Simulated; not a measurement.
Rock-salt MgSe under load (strained to space group R-3m), the program with PBEsol with spin-orbit coupling, rigid bands. Condition of this run: uniaxial stress along [111] of -1 GPa (compression positive) (the target of the relaxation). Band gap 1.59 eV, N_c = 1.29e19 cm⁻³ and N_v = 2.11e19 cm⁻³ at 300 K, direction-averaged conductivity masses of 0.294 mₑ (electrons) and 0.822 mₑ (holes). Take k_BT = 0.02585 eV.

Task: A film of it is 8 nm thick. Estimate the confinement energies in an infinite well.

Result: ħ²π²/(2m t²) = 0.376 eV·nm²/(m/mₑ × t²) gives 20.0 meV for electrons and 7.15 meV for holes, so the gap would widen to about 1.62 eV. Finite barriers and nonparabolic bands lower this, and with several valleys or bands the heaviest mass along the normal sets the lowest level, not this average.

Task: What thermal injection velocity √(2k_BT/πm) limits a ballistic channel?

Result: 9.92e6 cm/s for electrons and 5.93e6 cm/s for holes, a ratio of √(m_h/m_e) = 1.67, for dilute carriers and the averaged masses. Under this load the holes' mass depends strongly on direction, so their velocity does too.

Task: Find the intrinsic carrier density and the intrinsic Fermi level.

Result: n_i = √(N_c N_v) exp(−E_g/2k_BT) = 1.65e19 × exp(−30.75) = 7.3e5 cm⁻³. The level lies (k_BT/2) ln(N_v/N_c) = 6 meV from mid-gap (positive towards the conduction band). Each 0.1 eV added to the gap lowers n_i by a factor of 6.9.

Rigid bands with the computed gap, which PBEsol typically puts too low, so that n_i comes out far too high; masses take one relaxation time for all states.
